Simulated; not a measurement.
monolayer 1H MoTe2: the defect Sb on the Te site (Sb_Te)

Calculation: PBE, PAW (plane waves to 420 eV). Cell and caveats: 48-site cell; 3×3×1 Γ-centred k-points; start: the Te site; no spin–orbit coupling; not converged in cell size.

Neighbours after relaxation, in Å: of the Sb atom: Mo 2.79, Mo 2.80, Mo 2.80.

```tsv
charge	moment (μB)	point group	largest move off a lattice site (Å)
0	1.0	Cs	0.12
```

Point groups are those of the whole cell at tolerances of 0.03 and 0.1 Å ("near" where only the looser one holds); none is given for unsettled states.

All states together cost very roughly 13 core-hours.
